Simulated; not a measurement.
The parent structure is SiC in the zinc blende structure (space group F-43m, No. 216; a = 4.380 Å). Axes: x, y, z lie along the cube axes.

It is then changed as follows: compressive biaxial strain of 2.00 % in the plane normal to [001], as in epitaxy on a mismatched substrate; the out-of-plane cell vector and the atoms relax.

The values are results of DFT with PBE, PAW potentials and a 420 eV plane-wave cutoff, no spin-orbit coupling, not measurements.

Q: Give the band edges at the high-symmetry points of the new zone, measured from its valence-band maximum.

A: 
```csv
point,valence edge (eV),conduction edge (eV)
Γ,0.00,6.27
X,-3.38,1.17
P,-4.81,4.85
N,-0.93,5.34
M,-3.05,1.48
S,-2.37,3.45
S₀,-2.37,3.45
R,-4.81,5.19
G,-4.81,5.19
```

The gap is 1.17 eV, indirect, Γ → X.

Whether these cells are dynamically stable was not tested. k-point labels follow each cell's own Brillouin zone.
